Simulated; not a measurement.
Consider HfO₂ in the fluorite structure (space group Fm-3m, No. 225; a = 5.0981 Å). Axes: x, y, z lie along the cube axes.

(Cell as relaxed with PBE.)

Levels (PAW, earlier PAW set): PBE (420 eV, scalar-relativistic without spin-orbit coupling); r2SCAN (500 eV, no SOC).

Each level relaxes its own structure.

```
base                      PBE    r2SCAN
-------------------  --------  --------
volume per atom      11.04 Å³  10.79 Å³
lattice parameter a   5.098 Å   5.059 Å
band gap              3.75 eV   4.30 eV
```

The change: the cell is stretched by 0.79 % along y with no lateral relaxation; the atoms relax in the strained cell.

| quantity | PBE | r2SCAN |
|---|---|---|
| pressure (mean of the normal stresses, compression positive) | -1.90 GPa | -2.10 GPa |
| shortest interatomic distance | 2.213 Å | 2.196 Å |
| electron mass | 1.2 mₑ along k, 0.75 mₑ across (at X) | 1.0 mₑ along k, 0.77 mₑ across (at X) |
| band gap | 3.70 eV | 4.25 eV |

PBE's pressure lies 0.20 GPa above r2SCAN's; PBE's shortest interatomic distance lies 0.017 Å above r2SCAN's (0.8 %); PBE's band gap lies 0.55 eV below r2SCAN's. Neither level is exact; r2SCAN is the comparison here, not a measurement.

With Hf present, leaving out spin-orbit coupling can change the band edges. Effective masses come from finite differences of ±0.01 Å⁻¹. Along k means along the line from Γ to the band edge. Stability against distortions was not tested. This is not the structure that HfO2 has at room temperature and ambient pressure.
